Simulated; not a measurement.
Start from BaLiF₃ in the cubic perovskite structure (space group Pm-3m, No. 221; a = 3.958 Å; a cell from a computed database, its experimental status unchecked).

Perturbation: a hydrostatic pressure of 1.5 GPa.

Levels (PAW): PBEsol (420 eV, scalar-relativistic without spin-orbit coupling); PBEsol+SOC (420 eV, noncollinear with spin-orbit coupling).

The geometry is relaxed with PBEsol.

| Property | Value |
|---|---|
| PBEsol lowest conduction level above the VBM at special points | Γ 6.64 eV; R 8.16 eV; X 8.18 eV; M 9.06 eV |
| PBEsol width of the top valence band | 0.52 eV |

Q: How does going to PBEsol+SOC change the lowest conduction level above the VBM at special points, width of the top valence band and hole mass?

A: The lowest conduction level above the VBM at special points changes from Γ 6.64 eV; R 8.16 eV; X 8.18 eV; M 9.06 eV to Γ 6.59 eV; R 8.08 eV; X 8.13 eV; M 9.01 eV; the width of the top valence band grows by 0.04 eV, from 0.52 eV to 0.56 eV; the hole mass (degenerate bands, along [100]) comes out as 1.1, 2.7 mₑ (at Γ). The threefold valence maximum splits by Δso ≈ 0.16 eV.

Single points use the geometry relaxed with PBEsol. Differences between runs with and without spin-orbit coupling are approximate. The levels and masses belong to the bands next to the band gap. Load acts through the strain it causes; cell and atoms are relaxed under it. Effective masses come from finite differences of ±0.01 Å⁻¹. No phonon test of stability was made. Many cubic perovskites are stable only at high temperature; tilts and polar distortions were not tested.
